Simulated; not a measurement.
**A computed series for Mg2Ge: response to strain**

The reference is Mg₂Ge in the anti-fluorite structure (space group Fm-3m, No. 225; a = 6.421 Å). Axes: x, y, z lie along the cube axes.

Strains are applied to the cell and any free atomic positions relax.

All numbers come from DFT with PBE, PAW potentials and a 420 eV plane-wave cutoff, no SOC.

Candidates:
(a) isotropic strain −2.96 %
(b) uniaxial strain ε_zz = −3.70 %
(c) uniaxial strain ε_xx = −0.52 %
(d) isotropic strain +2.69 %
(e) uniaxial strain ε_xx = −2.40 %

Notes on the quantities. energy relative to the base: free energy F.

Task: Order them by energy relative to the base, lowest first.

Result: (c) uniaxial strain ε_xx = −0.52 % (+0.2 meV/atom), (e) uniaxial strain ε_xx = −2.40 % (+4.4 meV/atom), (b) uniaxial strain ε_zz = −3.70 % (+11 meV/atom), (d) isotropic strain +2.69 % (+20 meV/atom), (a) isotropic strain −2.96 % (+30 meV/atom)

A case with no gap was solved on a k-mesh chosen for an insulator, which is coarse for it. Whether these cells are dynamically stable was not tested. The final runs are not spin-polarised.
